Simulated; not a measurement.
Start of a relaxation of Bi2(Te,Se)3 alloy cell Bi18Se22Te5 (tetradymite start):

```yaml
crystal:
  lattice:
    - [12.67889, 0.00000, 0.00000]
    - [-6.33944, 10.98024, 0.00000]
    - [0.00000, -2.44005, 9.73827]
  atoms:
    - { symbol: Bi, position: [0.13333, 0.26667, 0.20000] }
    - { symbol: Bi, position: [0.13333, 0.60000, 0.20000] }
    - { symbol: Bi, position: [0.13333, 0.93333, 0.20000] }
    - { symbol: Bi, position: [0.46667, 0.26667, 0.20000] }
    - { symbol: Bi, position: [0.46667, 0.60000, 0.20000] }
    - { symbol: Bi, position: [0.46667, 0.93333, 0.20000] }
    - { symbol: Bi, position: [0.80000, 0.26667, 0.20000] }
    - { symbol: Bi, position: [0.80000, 0.60000, 0.20000] }
    - { symbol: Bi, position: [0.80000, 0.93333, 0.20000] }
    - { symbol: Bi, position: [0.20000, 0.40000, 0.80000] }
    - { symbol: Bi, position: [0.20000, 0.73333, 0.80000] }
    - { symbol: Bi, position: [0.20000, 0.06667, 0.80000] }
    - { symbol: Bi, position: [0.53333, 0.40000, 0.80000] }
    - { symbol: Bi, position: [0.53333, 0.73333, 0.80000] }
    - { symbol: Bi, position: [0.53333, 0.06667, 0.80000] }
    - { symbol: Bi, position: [0.86667, 0.40000, 0.80000] }
    - { symbol: Bi, position: [0.86667, 0.73333, 0.80000] }
    - { symbol: Bi, position: [0.86667, 0.06667, 0.80000] }
    - { symbol: Se, position: [0.00000, 0.00000, 0.00000] }
    - { symbol: Se, position: [0.00000, 0.33333, 0.00000] }
    - { symbol: Se, position: [0.00000, 0.66667, 0.00000] }
    - { symbol: Se, position: [0.33333, 0.00000, 0.00000] }
    - { symbol: Se, position: [0.33333, 0.33333, 0.00000] }
    - { symbol: Se, position: [0.33333, 0.66667, 0.00000] }
    - { symbol: Se, position: [0.66667, 0.00000, 0.00000] }
    - { symbol: Se, position: [0.66667, 0.33333, 0.00000] }
    - { symbol: Te, position: [0.66667, 0.66667, 0.00000] }
    - { symbol: Se, position: [0.07033, 0.14067, 0.63300] }
    - { symbol: Se, position: [0.07033, 0.47400, 0.63300] }
    - { symbol: Se, position: [0.07033, 0.80733, 0.63300] }
    - { symbol: Se, position: [0.40367, 0.14067, 0.63300] }
    - { symbol: Se, position: [0.40367, 0.47400, 0.63300] }
    - { symbol: Te, position: [0.40367, 0.80733, 0.63300] }
    - { symbol: Se, position: [0.73700, 0.14067, 0.63300] }
    - { symbol: Se, position: [0.73700, 0.47400, 0.63300] }
    - { symbol: Se, position: [0.73700, 0.80733, 0.63300] }
    - { symbol: Se, position: [0.26300, 0.52600, 0.36700] }
    - { symbol: Te, position: [0.26300, 0.85933, 0.36700] }
    - { symbol: Se, position: [0.26300, 0.19267, 0.36700] }
    - { symbol: Se, position: [0.59633, 0.52600, 0.36700] }
    - { symbol: Te, position: [0.59633, 0.85933, 0.36700] }
    - { symbol: Se, position: [0.59633, 0.19267, 0.36700] }
    - { symbol: Te, position: [0.92967, 0.52600, 0.36700] }
    - { symbol: Se, position: [0.92967, 0.85933, 0.36700] }
    - { symbol: Se, position: [0.92967, 0.19267, 0.36700] }
```

Computed with PBE+D3(BJ) (plane waves to 420 eV, PAW). Scalar-relativistic, without spin–orbit coupling. Its k-point mesh 2×2×3, Fermi–Dirac width 0.01 eV.

Held fixed: nothing of the cell; free forces relaxed under 0.03 eV/Å.

Q: What does it relax into, and how much energy is released?

A: The energy falls by 0.990 eV, and the end has space group P1.

```yaml
crystal:
  lattice:
    - [12.55710, 0.00186, 0.01210]
    - [-6.27694, 10.87401, -0.02420]
    - [0.00894, -2.43275, 9.66045]
  atoms:
    - { symbol: Bi, position: [0.13232, 0.26542, 0.19580] }
    - { symbol: Bi, position: [0.13316, 0.59609, 0.19493] }
    - { symbol: Bi, position: [0.12950, 0.93613, 0.19186] }
    - { symbol: Bi, position: [0.46601, 0.26639, 0.19801] }
    - { symbol: Bi, position: [0.46070, 0.59406, 0.20530] }
    - { symbol: Bi, position: [0.46874, 0.93637, 0.19112] }
    - { symbol: Bi, position: [0.79782, 0.26212, 0.19601] }
    - { symbol: Bi, position: [0.80162, 0.60202, 0.21011] }
    - { symbol: Bi, position: [0.80934, 0.94318, 0.20101] }
    - { symbol: Bi, position: [0.20105, 0.39903, 0.80196] }
    - { symbol: Bi, position: [0.19517, 0.73105, 0.80882] }
    - { symbol: Bi, position: [0.20044, 0.06782, 0.79800] }
    - { symbol: Bi, position: [0.53044, 0.39460, 0.79544] }
    - { symbol: Bi, position: [0.53309, 0.73027, 0.79602] }
    - { symbol: Bi, position: [0.53623, 0.07185, 0.80193] }
    - { symbol: Bi, position: [0.86632, 0.40089, 0.80503] }
    - { symbol: Bi, position: [0.86928, 0.73305, 0.79513] }
    - { symbol: Bi, position: [0.86715, 0.06629, 0.79608] }
    - { symbol: Se, position: [0.99964, 0.00118, 0.98944] }
    - { symbol: Se, position: [0.99761, 0.32911, 0.99638] }
    - { symbol: Se, position: [0.99519, 0.66509, 0.00583] }
    - { symbol: Se, position: [0.33271, 0.00177, 0.99567] }
    - { symbol: Se, position: [0.33332, 0.33102, 0.99806] }
    - { symbol: Se, position: [0.33651, 0.66666, 0.99835] }
    - { symbol: Se, position: [0.66770, 0.99717, 0.99214] }
    - { symbol: Se, position: [0.66822, 0.33750, 0.00409] }
    - { symbol: Te, position: [0.66712, 0.66637, 0.00328] }
    - { symbol: Se, position: [0.07263, 0.14328, 0.63553] }
    - { symbol: Se, position: [0.07091, 0.47423, 0.64435] }
    - { symbol: Se, position: [0.07398, 0.80842, 0.63774] }
    - { symbol: Se, position: [0.40464, 0.13935, 0.63435] }
    - { symbol: Se, position: [0.40248, 0.47104, 0.63657] }
    - { symbol: Te, position: [0.39532, 0.80125, 0.61857] }
    - { symbol: Se, position: [0.73839, 0.14656, 0.63868] }
    - { symbol: Se, position: [0.73669, 0.47257, 0.63834] }
    - { symbol: Se, position: [0.73882, 0.80499, 0.63491] }
    - { symbol: Se, position: [0.25535, 0.51888, 0.36281] }
    - { symbol: Te, position: [0.26273, 0.86603, 0.37534] }
    - { symbol: Se, position: [0.26053, 0.19175, 0.35840] }
    - { symbol: Se, position: [0.59214, 0.52234, 0.36550] }
    - { symbol: Te, position: [0.60237, 0.86730, 0.38103] }
    - { symbol: Se, position: [0.59523, 0.19073, 0.35790] }
    - { symbol: Te, position: [0.93491, 0.52564, 0.38839] }
    - { symbol: Se, position: [0.93287, 0.86486, 0.36242] }
    - { symbol: Se, position: [0.93362, 0.19826, 0.36335] }
```
